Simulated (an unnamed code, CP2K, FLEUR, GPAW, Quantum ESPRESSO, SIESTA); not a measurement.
Code comparison for RuSi (P2_13, 8 atoms in the cell)

Self-consistent single point, at a second geometry (lattice scaled by 0.98). First geometry:

```yaml
crystal:
  lattice:
    - [4.59613, 0.00000, 0.00000]
    - [0.00000, 4.59613, 0.00000]
    - [0.00000, 0.00000, 4.59613]
  atoms:
    - { symbol: Si, position: [0.16200, 0.33800, 0.66200] }
    - { symbol: Si, position: [0.66200, 0.16200, 0.33800] }
    - { symbol: Si, position: [0.83800, 0.83800, 0.83800] }
    - { symbol: Si, position: [0.33800, 0.66200, 0.16200] }
    - { symbol: Ru, position: [0.87200, 0.62800, 0.37200] }
    - { symbol: Ru, position: [0.37200, 0.87200, 0.62800] }
    - { symbol: Ru, position: [0.12800, 0.12800, 0.12800] }
    - { symbol: Ru, position: [0.62800, 0.37200, 0.87200] }
```

Shared settings, as the unnamed code writes them: kpoints.mp_grid.grid = 7 7 7; scf.occupations.method = fermi_dirac; scf.occupations.width = 0.0037 Ry. Potentials and cutoffs stand in the table.

| code | model | ΔF from the first geometry (meV/atom) | pressure (GPa) | largest force (eV/Å) | gap on the mesh (eV) | cutoff |
|---|---|---|---|---|---|---|
| SIESTA | GGA PBE, numerical atomic orbitals DZP, PseudoDojo PBE standard norm-conserving potentials (rewritten from UPF to PSML) | 176.8 | 52.90 | 1.613 | 0.280 | grid 400 Ry |
| Quantum ESPRESSO | PBE, GBRV 1.5 ultrasoft (PBE) pseudopotentials | 171.6 | 51.35 | 1.372 | 0.291 | 40 Ry |
| GPAW | PBE, GPAW PAW datasets PBE (gpaw-data 1.0.1) | 180.6 | 53.29 | 1.517 | 0.281 | 550 eV |
| CP2K | PBE, GPW, DZVP-MOLOPT-SR-GTH basis, GTH-PBE potentials (GTH_POTENTIALS) | 176.1 | 52.43 | 1.358 | 0.309 | grid 500 Ry |
| FLEUR | PBE, all-electron FLAPW (FLEUR), scalar-relativistic valence | 176.5 | – | 1.417 | 0.293 | Kmax 4.1 1/bohr |
| unnamed code | PBE, default PAW files | 173.3 | 51.78 | 1.380 | 0.292 | 30.9 Ry |

Size of the force on each atom (eV/Å): Sizes of forces hide their directions.

```
code                Si1    Si2    Si3    Si4    Ru5    Ru6    Ru7    Ru8
----------------  -----  -----  -----  -----  -----  -----  -----  -----
SIESTA            0.527  0.527  0.527  0.527  1.613  1.613  1.613  1.613
Quantum ESPRESSO  0.506  0.506  0.506  0.506  1.372  1.372  1.372  1.372
GPAW              0.517  0.517  0.517  0.517  1.517  1.517  1.517  1.517
CP2K              0.449  0.449  0.449  0.449  1.358  1.358  1.358  1.358
FLEUR             0.518  0.518  0.518  0.518  1.417  1.417  1.417  1.417
unnamed           0.512  0.512  0.512  0.512  1.380  1.380  1.380  1.380
```

A dash marks a value that a program does not give, or that is left out as unsure.

Gaps are read on the mesh.

On the unnamed code's run: spin polarisation is off.

The spread over the programs that give each value: ΔF from the first geometry within 9.0 meV/atom; pressure within 1.94 GPa; largest force within 0.255 eV/Å; gap on the mesh within 0.029 eV.

SIESTA and CP2K use small atom-centred bases, whose incompleteness enters pressures, forces and empty levels differently from a plane-wave cutoff. FLEUR treats all electrons, but the usual bases taken here (sphere radii, linearisation, local orbitals, empty states) were not tested for convergence, so the values are no reference for the others. The unnamed code's pressure is given at a fixed set of plane waves, as the other plane-wave codes print theirs; with its correction for the finite basis it is 51.86 GPa. In the pressure, SIESTA (by 1.12) and GPAW (by 1.51) lie more than 1 GPa from the median of the plane-wave programs. In the force vectors, SIESTA (by 0.233) and GPAW (by 0.137) lie more than 0.08 eV/Å from the median of the plane-wave programs.

The starting cell has typed, rounded lattice constants, without a prior relaxation at this level. Its lattice was rescaled by a random factor within 2.5 % of one. For this run, on top of that: lattice scaled by 0.98.

Keys are those of the unnamed code.
